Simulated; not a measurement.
The parent structure is GaN in the zinc blende structure (space group F-43m, No. 216; a = 4.498 Å). Axes: x, y, z lie along the cube axes.

Structures relaxed with plane-wave PAW DFT at the PBEsol level (unnamed code 420 eV), no SOC.

Base:

Simulated powder pattern, Cu Kα1, λ = 1.54056 Å (kinematic, ideal powder, no thermal factors, no anomalous dispersion; the 14 strongest lines at most, above 2 %, up to 2θ = 90°):

| 2θ (°) | I/Imax (%) | hkl |
|---|---|---|
| 34.51 | 100 | (111) |
| 40.06 | 33 | (200) |
| 57.94 | 41 | (220) |
| 69.22 | 37 | (311) |
| 72.77 | 7.7 | (222) |
| 86.47 | 6.1 | (400) |

One thing is altered: tensor shear ε_xy = +1.71 % (engineering shear γ = 0.0342), atoms relaxed at fixed cell.

After the change:

Simulated powder pattern, Cu Kα1, λ = 1.54056 Å (kinematic, ideal powder, no thermal factors, no anomalous dispersion; the 14 strongest lines at most, above 2 %, up to 2θ = 90°):

| 2θ (°) | d (Å) | I/Imax (%) | hkl |
|---|---|---|---|
| 34.11 | 2.626 | 100 | (111) |
| 34.92 | 2.567 | 96 | (1 -1 1) |
| 40.06 | 2.249 | 21 | (0 0 2) |
| 40.08 | 2.248 | 43 | (200) |
| 56.88 | 1.618 | 14 | (220) |
| 57.95 | 1.590 | 54 | (202) |
| 59.05 | 1.563 | 13 | (2 -2 0) |
| 68.51 | 1.369 | 25 | (311) |
| 68.98 | 1.360 | 12 | (1 1 3) |
| 69.47 | 1.352 | 12 | (1 -1 3) |
| 69.98 | 1.343 | 23 | (3 -1 1) |
| 71.83 | 1.313 | 7.9 | (222) |
| 73.76 | 1.284 | 7.3 | (2 -2 2) |
| 86.52 | 1.124 | 8.0 | (400) |

The indices refer to the base's conventional cell; one index is shown for lines that coincide. The space group is now Imm2 (No. 44).

The changed cell carries an imposed strain; the base cell is relaxed. Stability against distortions was not tested. This is not the structure that GaN has at room temperature and ambient pressure.
